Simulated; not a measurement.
Start of a relaxation of zinc blende AgI, (110) cell, strained to GaSb (AgI held in this type, which need not be the stable form; held in plane at the lattice of GaSb) (the substrate's cell is 0.3 % off cubic on its mesh, so the two in-plane strains differ):

```yaml
crystal:
  lattice:
    - [4.39963, 0.00000, 0.00000]
    - [0.00000, 6.20110, 0.00000]
    - [0.00000, 0.00000, 4.90467]
  atoms:
    - { symbol: Ag, position: [0.00000, 0.00000, 0.00000] }
    - { symbol: I, position: [0.50000, 0.25000, 0.00000] }
    - { symbol: Ag, position: [0.50000, 0.50000, 0.50000] }
    - { symbol: I, position: [0.00000, 0.75000, 0.50000] }
```

Level of theory: PBE (plane waves to 420 eV, PAW). Spin–orbit coupling is left out. Its k-point mesh 7×5×6, Fermi–Dirac width 0.01 eV.

Held fixed: cell quantities a, b, angles; free forces relaxed under 0.01 eV/Å.

Problem. What does it relax into, and how much energy is released?

Solution. The energy falls by 0.128 eV, and the end has space group Imm2, which the start had and the run cannot lower.

```yaml
crystal:
  lattice:
    - [4.39963, 0.00000, 0.00000]
    - [0.00000, 6.20110, 0.00000]
    - [0.00000, 0.00000, 5.03272]
  atoms:
    - { symbol: Ag, position: [0.00000, 0.97999, 0.00000] }
    - { symbol: I, position: [0.50000, 0.27001, 0.00000] }
    - { symbol: Ag, position: [0.50000, 0.47999, 0.50000] }
    - { symbol: I, position: [0.00000, 0.77001, 0.50000] }
```
